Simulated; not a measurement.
For Hf (P6_3/mmc), the program with PBEsol, DFPT electron-phonon coupling, linearised Boltzmann equation gives a transport coupling λ_tr = 0.455 and a Drude plasma energy ħω_p = 4.34 eV along z (a = (3.16, 0.00, 0.00) Å; b = (-1.58, 2.74, 0.00) Å; c = (0.00, 0.00, 5.00) Å).

Question: Estimate the resistivity at 300 K from the high-temperature formula ρ = 2π λ_tr k_B T / (ħ ε₀ ω_p²), and say how the full Boltzmann solution compares.

Answer: The scattering rate is 1/τ = 2π λ_tr k_B T/ħ = 1.12e14 s⁻¹ and ω_p = 6.59e15 s⁻¹, so ρ ≈ 29.2 μΩ·cm. The Boltzmann solution gives 28.7 μΩ·cm, 0.98 times the estimate.

A metal at this level (no band gap). Only scattering by harmonic phonons is included (no impurities, grain boundaries, electron-electron scattering or thermal expansion). Spin-orbit coupling is left out, which matters with elements this heavy. The self-energy correction of the phonons between q points moved λ by 4 %. Halving the electron mesh (24x24x12) moves the resistivity by up to 4 % at 300 K, the coupling by up to 4 %. Smearing 0.20 eV; phonons on a 5x5x3 q mesh, which this run doesn't test.
